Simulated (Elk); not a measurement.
**Several settings converged on Fe (Im-3m, 1 atom in the cell)**

```
Fe
1.0
   -1.43070     1.43070     1.43070
    1.43070    -1.43070     1.43070
    1.43070     1.43070    -1.43070
Fe
1
Cartesian
  0.00000   0.00000   0.00000
```
Moments meant for the start (each program seeds them in its own way; μB, in the order of the atoms Fe): 2.5.

Base method: PBE, all-electron FP-LAPW, Elk's shipped species files, APW+lo basis with extra local orbitals in Elk 10.2.4.

Base settings: xctype = 20; spinpol = true; rgkmax = 8; stype = 3; swidth = 0.00367493 Ha; ngridk = 10 10 10; reducebf = 0.8; gmaxvr = 16 1/bohr; nxlo = 2; lorbcnd = true.

**The k-point mesh at a smearing width of 0.02 eV**

In this ladder: swidth = 0.000734986 Ha.

Only quantities that move along the ladder and can be compared are tabulated.

The net moment ends at 2.21 against 0.00 μB/atom in the base run. Ferromagnetic order is the ground state of bcc iron; the base run lost its moment on the way to self-consistency and ended in a higher, non-magnetic state. So did the runs at 6 6 6 and 7 7 7, whose large energies are mostly the cost of the lost moment, not mesh error.

The magnetic state is not the same in all runs (site moments differ, or a search went on to a lower state), so steps between rows are not convergence errors alone.

```tsv
ngridk	free energy less the last step's (meV/atom)	net moment (μB/atom)
6 6 6	594.79	0.000
7 7 7	556.11	0.000
10 10 10	-3.61	2.137
12 12 12	0.03	2.267
18 18 18	-1.02	2.178
26 26 26	0.25	2.201
31 31 31	0.00	2.205
```

Coarsest ngridk that holds the net moment within 0.01 μB/atom of the last step, with all finer ones: 26 26 26; the step before is off by 0.027 μB/atom.

Coarsest ngridk that holds the free energy within 2 meV/atom of the last step, with all finer ones: 12 12 12; the step before is off by 3.6 meV/atom.

**The width of Gaussian smearing**

In this ladder: stype = 0; ngridk = 16 16 16. These energies are for non-magnetic iron, the state in which the base run ended, not for the ferromagnetic ground state. Its high density of states at the Fermi level makes the energy rise steeply with the width, so the steps don't carry over to ferromagnetic iron.

Narrow widths need finer meshes than wide ones, so the last steps can hold mesh noise.

Only quantities that move along the ladder and can be compared are tabulated; pressure and forces are left out, as mesh noise rules them at narrow widths.

```csv
swidth,total energy (no entropy term) less the last step's (meV/atom)
0.0367493 Ha,428.51
0.0183747 Ha,164.16
0.0110248 Ha,68.55
0.00734986 Ha,28.27
0.00367493 Ha,0.00
```

Widest swidth that holds the total energy (no entropy term) within 5 meV/atom: not settled: the last two steps still differ by 28 meV/atom, over half the tolerance, so the ladder does not show it.

On the base run: the starting cell has typed, rounded lattice constants, without a prior relaxation at this level. Its lattice was rescaled by up to half a per cent. The starting moments vanished: the run ended non-magnetic, which is not the ground state of bcc iron. Values depend on the basis (sphere radii, cutoffs, local orbitals), which need not be converged.

Left out of this page: 2 runs of the series outside the window shown, repeating another row's setting, or not comparable; 1 run of the series failed or unconverged.
